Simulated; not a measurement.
The reference is ZrN in the rock salt structure (space group Fm-3m, No. 225; a = 4.595 Å; relaxed with 0.1 eV smearing). Axes: x, y, z lie along the cube axes.

The values are results of PBE (PAW, no spin-orbit coupling), not measurements.

Base values:

The pressure is 0.0 GPa.

One thing is altered: tensor shear ε_xy = +2.93 % (engineering shear γ = 0.0586), atoms relaxed at fixed cell.

**Question.** Estimate the effect on the energy relative to the base.

**Answer.** The energy rises by 16 meV/atom.

**Question.** Predict the new pressure.

**Answer.** The pressure (mean of the normal stresses, compression positive) goes from zero to 0.2 GPa.

The cells carry an imposed strain or load. Stability against distortions was not tested. All final runs are without spin polarisation. An odd electron count without spin: ZrN.
